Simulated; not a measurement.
Consider OsSb2 (space group Pnnm, No. 58; a = 5.955 Å, b = 6.688 Å, c = 3.205 Å).

The change: a hydrostatic pressure of 1.5 GPa.

Levels (PAW): PBEsol (420 eV, scalar-relativistic without spin-orbit coupling); HSE06 (420 eV, no spin-orbit coupling).

The geometry is relaxed with PBEsol.

* **PBEsol lowest conduction level above the VBM at special points**: Z 1.09 eV; T 1.11 eV; R 1.14 eV; Γ 2.24 eV

Q: How does going to HSE06 change the lowest conduction level above the VBM at special points?

A: The lowest conduction level above the VBM at special points goes from Z 1.09 eV; T 1.11 eV; R 1.14 eV; Γ 2.24 eV to Z 1.80 eV; T 1.86 eV; R 1.95 eV; Γ 2.87 eV.

Single points use the geometry relaxed with PBEsol. HSE06 gaps are upper bounds (no full band path). The levels and masses belong to the bands next to the band gap. Load acts through the strain it causes; cell and atoms are relaxed under it. Whether these cells are dynamically stable was not tested.
